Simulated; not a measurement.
Effective masses and thermopower of Si under load (space group R-3m)

Data:

```yaml
crystal:
  lattice:
    - [0.02174, 2.71649, 2.71649]
    - [2.71649, 0.02174, 2.71649]
    - [2.71649, 2.71649, 0.02174]
  atoms:
    - { symbol: Si, position: [0.00055, 0.00055, 0.00055] }
    - { symbol: Si, position: [0.24945, 0.24945, 0.24945] }
```

All values below come from r2SCAN with spin-orbit coupling, rigid bands (plane waves, PAW). Condition of this run: biaxial stress in (111) of 1.8 GPa (compression positive) (the target of the relaxation). Cell: cell and atoms relaxed with PBEsol, then loaded as said.

- band gap = 0.68 eV
- electron conductivity mass (300 K, dilute) = 0.28 mₑ
- hole conductivity mass (300 K, dilute) = 0.33 mₑ
- effective density of states N_c (300 K) = 3.1e19 cm⁻³
- effective density of states N_v (300 K) = 1.2e19 cm⁻³
- density-of-states mass, electrons = 1.15 mₑ
- density-of-states mass, holes = 0.60 mₑ
- Seebeck coefficient, n-type 1e19 cm⁻³, 300 K = -315 μV/K
- best n-type power factor at 300 K for τ = 10 fs (along the Cartesian axes x, y or z, which are equal here and not the principal axes; densities from 1e16 to 1e21 cm⁻³ tried, whether or not they can be reached) = 18.3 μW/(cm·K²) at 1e20 cm⁻³
- Seebeck coefficient, p-type 1e19 cm⁻³, 300 K = 277 μV/K
- best p-type power factor at 300 K for τ = 10 fs (along x, y or z, as above; densities from 1e16 to 1e21 cm⁻³ tried, whether or not they can be reached) = 13.3 μW/(cm·K²) at 3e20 cm⁻³

Rigid bands; masses and Seebeck coefficients take one relaxation time τ for all states and one kind of carrier; polarons and phonon drag are left out. Geometry: cell and atoms relaxed with PBEsol.
